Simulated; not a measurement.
Structure of amorphous Al₂₈O₄₃Ca (periodic cell):

```yaml
crystal:
  lattice:
    - [9.26968, -0.05460, 0.02528]
    - [-0.05460, 9.23195, 0.03517]
    - [0.02528, 0.03517, 9.54246]
  atoms:
    - { symbol: Al, position: [0.17975, 0.35528, 0.79674] }
    - { symbol: Al, position: [0.50545, 0.47671, 0.78451] }
    - { symbol: Al, position: [0.65007, 0.48751, 0.17247] }
    - { symbol: Al, position: [0.04358, 0.41107, 0.47687] }
    - { symbol: Al, position: [0.68532, 0.41968, 0.49765] }
    - { symbol: Al, position: [0.19134, 0.57141, 0.28953] }
    - { symbol: Al, position: [0.51147, 0.13602, 0.56582] }
    - { symbol: Al, position: [0.21331, 0.22839, 0.28280] }
    - { symbol: Al, position: [0.20638, 0.80071, 0.70169] }
    - { symbol: Al, position: [0.02659, 0.58576, 0.77981] }
    - { symbol: Al, position: [0.85746, 0.21372, 0.60173] }
    - { symbol: Al, position: [0.46213, 0.31268, 0.03829] }
    - { symbol: Al, position: [0.34256, 0.10234, 0.77899] }
    - { symbol: Al, position: [0.83278, 0.84008, 0.67114] }
    - { symbol: Al, position: [0.32306, 0.95834, 0.00001] }
    - { symbol: Al, position: [0.53431, 0.81220, 0.72752] }
    - { symbol: Al, position: [0.05617, 0.14047, 0.00625] }
    - { symbol: Al, position: [0.03896, 0.02424, 0.47214] }
    - { symbol: Al, position: [0.53378, 0.13198, 0.25374] }
    - { symbol: Al, position: [0.54047, 0.79391, 0.17930] }
    - { symbol: Al, position: [0.01759, 0.44898, 0.11820] }
    - { symbol: Al, position: [0.81766, 0.40031, 0.89739] }
    - { symbol: Al, position: [0.31929, 0.88933, 0.42868] }
    - { symbol: Al, position: [0.79924, 0.72557, 0.97407] }
    - { symbol: Al, position: [0.82704, 0.96741, 0.16647] }
    - { symbol: Al, position: [0.33431, 0.61078, 0.98097] }
    - { symbol: Al, position: [0.08356, 0.88099, 0.21783] }
    - { symbol: Al, position: [0.54228, 0.66415, 0.48735] }
    - { symbol: O, position: [0.73737, 0.85623, 0.84266] }
    - { symbol: O, position: [0.18988, 0.76138, 0.32654] }
    - { symbol: O, position: [0.38581, 0.76148, 0.59317] }
    - { symbol: O, position: [0.93257, 0.95517, 0.31979] }
    - { symbol: O, position: [0.82670, 0.45149, 0.08405] }
    - { symbol: O, position: [0.87362, 0.09745, 0.03814] }
    - { symbol: O, position: [0.49063, 0.65931, 0.84256] }
    - { symbol: O, position: [0.67201, 0.22616, 0.51423] }
    - { symbol: O, position: [0.19592, 0.66245, 0.84152] }
    - { symbol: O, position: [0.67177, 0.76651, 0.59153] }
    - { symbol: O, position: [0.63097, 0.97384, 0.17948] }
    - { symbol: O, position: [0.37035, 0.20333, 0.18318] }
    - { symbol: O, position: [0.53184, 0.01020, 0.70535] }
    - { symbol: O, position: [0.18599, 0.93899, 0.56716] }
    - { symbol: O, position: [0.54909, 0.49807, 0.60481] }
    - { symbol: O, position: [0.00419, 0.75196, 0.67983] }
    - { symbol: O, position: [0.38926, 0.79872, 0.06947] }
    - { symbol: O, position: [0.46928, 0.76895, 0.34680] }
    - { symbol: O, position: [0.67168, 0.68350, 0.10849] }
    - { symbol: O, position: [0.37544, 0.23555, 0.65244] }
    - { symbol: O, position: [0.29940, 0.91914, 0.82070] }
    - { symbol: O, position: [0.83898, 0.59103, 0.84342] }
    - { symbol: O, position: [0.23415, 0.39966, 0.37967] }
    - { symbol: O, position: [0.08725, 0.26799, 0.14527] }
    - { symbol: O, position: [0.62233, 0.28197, 0.17523] }
    - { symbol: O, position: [0.92348, 0.81153, 0.09497] }
    - { symbol: O, position: [0.43525, 0.11866, 0.95017] }
    - { symbol: O, position: [0.88323, 0.01263, 0.60033] }
    - { symbol: O, position: [0.46230, 0.49915, 0.10263] }
    - { symbol: O, position: [0.18284, 0.56486, 0.10573] }
    - { symbol: O, position: [0.46109, 0.04858, 0.41083] }
    - { symbol: O, position: [0.63779, 0.53404, 0.35867] }
    - { symbol: O, position: [0.61593, 0.36474, 0.89388] }
    - { symbol: O, position: [0.34336, 0.41344, 0.88182] }
    - { symbol: O, position: [0.02063, 0.21619, 0.48579] }
    - { symbol: O, position: [0.15139, 0.98315, 0.06849] }
    - { symbol: O, position: [0.18819, 0.03815, 0.33245] }
    - { symbol: O, position: [0.86177, 0.41884, 0.55114] }
    - { symbol: O, position: [0.00634, 0.51044, 0.31057] }
    - { symbol: O, position: [0.11458, 0.45996, 0.65280] }
    - { symbol: O, position: [0.84113, 0.24827, 0.78230] }
    - { symbol: O, position: [0.16231, 0.17045, 0.84630] }
    - { symbol: O, position: [0.03226, 0.42069, 0.91158] }
    - { symbol: Ca, position: [0.68418, 0.09738, 0.88973] }
```

Methods: PBE, scalar-relativistic without spin-orbit coupling; r2SCAN, scalar-relativistic without spin-orbit coupling; HSE06, scalar-relativistic without spin-orbit coupling. Neutral PBE cell, which sets geometry, pressure and energy: sampling: a 2×2×2 Γ-centred mesh; Fermi-Dirac width 0.02 eV; no spin polarisation. Exact exchange is cut at the faces of this 9 Å cell, which leaves hybrid gaps a finite-size error.

It comes from a melt-quench run on a machine-learned potential (CHGNet), relaxed afterwards by DFT. O atoms were pushed apart under 1.9 Å during the dynamics, to hinder bonds among them. The hot cell started wider than the set density and was brought back towards it in steps. It is the lowest in DFT energy of 2 quenches. It is a model cell: composition and starting density were chosen by hand, and all elements were melted together. No dispersion term was used. Its density started from a set value of 3.11 and ended at 3.02 g/cm³. The quench (nominally 410 K/ps over its main leg) was far faster than any real one, so the model tends to hold more defects than a real film. Values belong to this one cell and scatter from quench to quench. Volume and shape were free in the relaxation.

**Question.** Give the pressure and the spacing of the highest filled and lowest empty levels.

**Answer.** 
The pressure on a 2×2×2 Γ-centred mesh comes out as 0.09 GPa. The largest force and stress component on that mesh (the relaxation ran on the zone centre alone) is 0.04 eV/Å and 0.2 GPa. The level gap on a 2×2×2 Γ-centred mesh (PBE) comes out as 3.45 eV and the level gap at the zone centre (PBE) comes out as 3.45 eV. The level gap at the zone centre (r2SCAN) is 4.08 eV and the level gap at the zone centre (HSE06) comes out as 5.16 eV. The distance between the nearest levels spread over more than a fifth of the atoms or a third of the atoms of their main element (six at least) (PBE, zone centre) comes out as 4.08 eV.

**Question.** At PBE and the zone centre, how localised are the states just below and above the Fermi level (participation number: the atoms over which a state spreads)?

**Answer.** The highest filled state is spread over 5.7 atoms' worth, largest on O67, with weights by element (charge in smoothed Voronoi cells) O 0.96, Al 0.04, Ca 0.00. The lowest empty state is spread over 60.9 atoms' worth, largest on Al19, with weights by element (charge in smoothed Voronoi cells) O 0.58, Al 0.41, Ca 0.01.

At PBE the levels at the filled edge of the gap are localised (band-tail or defect states), and the nearest spread-out levels lie 4.1 eV apart at the zone centre.

Cut-offs for bonds: Al-Al 2.66 Å, Al-O 2.30 Å, Al-Ca 3.27 Å, O-O 1.58 Å, O-Ca 2.90 Å, Ca-Ca 3.87 Å. Two cations that share two anions don't count as bonded, nor two that share one unless they lie closer than Al-Al 2.59 Å, Al-Ca 3.18 Å, Ca-Ca 3.77 Å.

Added carriers, by PBE, scalar-relativistic without spin-orbit coupling on the zone centre alone. Charged cells keep the cell fixed and stand in a uniform background, with no image correction, at a width of 0.01 eV; where the count is odd the moment is locked at 1 μB, unless the neutral cell bore moments. Each starts from the undistorted neutral geometry alone. PBE's self-interaction favours spread-out carriers, so it can miss traps that a hybrid finds.

**Question.** What happens at PBE when the cell takes an extra electron and the atoms relax?

**Answer.** Relaxation lowers the charged cell by 0.03 eV. The largest moves are Al6 0.03 Å, O45 0.03 Å, O53 0.02 Å, Al15 0.02 Å. The level that holds the added charge spreads over 58.1 atoms' worth, most on Al6 (weight 0.04): a carrier spread over the cell. No bond crosses its cut-off with a change of over 0.15 Å (metal-metal contacts aside). Made neutral again at that geometry, the cell lies +0.03 eV from the neutral start.

**Question.** What happens at PBE when the cell takes a hole and the atoms relax?

**Answer.** Relaxation lowers the charged cell by 0.15 eV. The largest moves are O40 0.08 Å, Al21 0.07 Å, O67 0.07 Å, Al6 0.05 Å. The level that was emptied spreads over 8.8 atoms' worth, most on O67 (weight 0.22): a partly localised carrier. No bond crosses its cut-off with a change of over 0.15 Å (metal-metal contacts aside). Made neutral again at that geometry, the cell lies +0.26 eV from the neutral start.
